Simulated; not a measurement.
## GeSe2, pressure series

Take GeSe2 (space group P2_1/c, No. 14; a = 6.513 Å, b = 5.601 Å, c = 7.520 Å, α = 90.00°, β = 91.50°, γ = 90.00°; a hypothetical model cell, not the known layered GeSe2, which is a semiconductor) as the base.

Cell and atoms are relaxed at each pressure.

The values are results of PBEsol (plane waves to 420 eV, PAW, without spin-orbit coupling), not measurements.

Two rows of this table had their results exchanged by mistake.

```json
[
 {"pressure": "pressure −2 GPa", "volume per atom (Å³)": "24.40", "shortest distance (Å)": "2.368", "band gap": "zero"},
 {"pressure": "pressure −1 GPa", "volume per atom (Å³)": "21.48", "shortest distance (Å)": "2.440", "band gap": "zero"},
 {"pressure": "pressure 0.3 GPa", "volume per atom (Å³)": "22.69", "shortest distance (Å)": "2.415", "band gap": "zero"},
 {"pressure": "pressure 0.7 GPa", "volume per atom (Å³)": "22.49", "shortest distance (Å)": "2.419", "band gap": "zero"},
 {"pressure": "pressure 1.5 GPa", "volume per atom (Å³)": "22.10", "shortest distance (Å)": "2.428", "band gap": "zero"},
 {"pressure": "pressure 3 GPa", "volume per atom (Å³)": "23.48", "shortest distance (Å)": "2.394", "band gap": "zero"},
 {"pressure": "pressure 5 GPa", "volume per atom (Å³)": "20.69", "shortest distance (Å)": "2.451", "band gap": "zero"},
 {"pressure": "pressure 7.5 GPa", "volume per atom (Å³)": "19.89", "shortest distance (Å)": "2.442", "band gap": "zero"},
 {"pressure": "pressure 10 GPa", "volume per atom (Å³)": "19.20", "shortest distance (Å)": "2.428", "band gap": "zero"}
]
```

Task: Which two?

Result: The rows for pressure −1 GPa and pressure 3 GPa: the volume has to fall steadily with pressure, so 23.48 Å³ belongs to pressure −1 GPa and 21.48 Å³ to pressure 3 GPa.

Load acts through the strain it causes; cell and atoms are relaxed under it. No phonon test of stability was made. No other phases were tried under pressure. All final runs are without spin polarisation. The zero gap belongs to this model cell and can change with the level of theory.

The program is an electronic-structure code.
